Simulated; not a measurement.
Start from Os in the hcp (Mg type) structure (space group P6_3/mmc, No. 194; a = 2.729 Å, c = 4.306 Å).

Modification: full substitution Os → Bi; the structure is relaxed again.

Levels (PAW): PBEsol (420 eV, no spin-orbit coupling); r2SCAN (500 eV, spin-orbit coupling left out).

The geometry is relaxed with PBEsol.

| Quantity | Value |
|---|---|
| PBEsol pressure | 0.0 GPa |

With r2SCAN at the same geometry, the pressure goes from zero to 2.2 GPa.

The other levels were not relaxed again; they use the same geometry. A substituted structure is a hypothetical phase: it was relaxed in the symmetry of its start and not tested for stability.
